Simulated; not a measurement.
```xyz
40
Lattice="2.9095 0.0000 0.0000 0.0000 2.9095 0.0000 0.0000 0.0000 41.9262" Properties=species:S:1:pos:R:3 pbc="T T T"
Ga     0.0000     0.0000     0.0000
N      1.4547     1.4547     0.0000
V      1.4547     1.4547     2.3587
N      0.0000     0.0000     2.1486
V      0.0000     0.0000     4.2027
N      1.4547     1.4547     4.3804
V      1.4547     1.4547     6.5305
N      0.0000     0.0000     6.3592
V      0.0000     0.0000     8.4022
N      1.4547     1.4547     8.5632
V      1.4547     1.4547    10.7016
N      0.0000     0.0000    10.5399
V      0.0000     0.0000    12.5807
N      1.4547     1.4547    12.7367
V      1.4547     1.4547    14.8696
N      0.0000     0.0000    14.7115
V      0.0000     0.0000    16.7605
N      1.4547     1.4547    16.8912
V      1.4547     1.4547    18.9686
N      0.0000     0.0000    18.8807
V      0.0000     0.0000    20.9631
N      1.4547     1.4547    20.9631
V      1.4547     1.4547    22.9576
N      0.0000     0.0000    23.0454
V      0.0000     0.0000    25.1657
N      1.4547     1.4547    25.0350
V      1.4547     1.4547    27.0565
N      0.0000     0.0000    27.2146
V      0.0000     0.0000    29.3455
N      1.4547     1.4547    29.1895
V      1.4547     1.4547    31.2246
N      0.0000     0.0000    31.3863
V      0.0000     0.0000    33.5239
N      1.4547     1.4547    33.3629
V      1.4547     1.4547    35.3957
N      0.0000     0.0000    35.5670
V      0.0000     0.0000    37.7235
N      1.4547     1.4547    37.5458
V      1.4547     1.4547    39.5674
N      0.0000     0.0000    39.7776
```

These are PBE (plane waves to 420 eV, PAW) values and carry that method's errors. Spin–orbit coupling is left out; the runs are not spin-polarised. Its k-point mesh 13×13×1, Fermi–Dirac width 0.05 eV.

Question: This cell holds two materials in layers. Name them, and give the strain, in plane and along the normal, of the bulk form of the thinner material when it is held on this in-plane lattice.

Answer: A (001) superlattice of 1 layers of GaN and 19 of VN (both in the rock salt type), in-plane lattice that of VN; the cell holds Ga1N20V19 (GaN held in this type, which need not be the stable form).
The strain of bulk GaN held on this lattice, in plane and along the normal comes out as -3.60 %, then +4.03 %.
